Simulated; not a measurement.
The reference is ZnS in the wurtzite structure (space group P6_3mc, No. 186; a = 3.7383 Å, c = 6.1429 Å). Axes: x lies along a and z along c of the hexagonal cell.

Calculations: DFT with LDA, PAW potentials and a 420 eV plane-wave cutoff, scalar-relativistic without spin-orbit coupling.

Strains are applied to the cell and any free atomic positions relax; under biaxial strain the out-of-plane vector relaxes too.

One change was made to it. Results:

The width of the top valence band rises by 0.208 eV (2.37 eV → 2.57 eV); the band gap falls by 0.027 eV to 2.17 eV; the valence-band top at Γ (three highest levels, from the VBM) becomes 0.00, 0.00, -0.36 eV (base: 0.00, 0.00, -0.10 eV).

Q: Which change produced these results?
A. biaxial strain −0.60 %, plane normal [001], relaxed out of plane
B. biaxial strain −2.40 %, plane normal [001], relaxed out of plane
C. biaxial strain −1.20 %, plane normal [001], relaxed out of plane

A: B, biaxial strain −2.40 %, plane normal [001], relaxed out of plane. For comparison, the valence-band top at Γ in the other runs: biaxial strain −1.20 %, plane normal [001], relaxed out of plane gives 0.00, 0.00, -0.22 eV; biaxial strain −0.60 %, plane normal [001], relaxed out of plane gives 0.00, 0.00, -0.16 eV.

Whether these cells are dynamically stable was not tested.
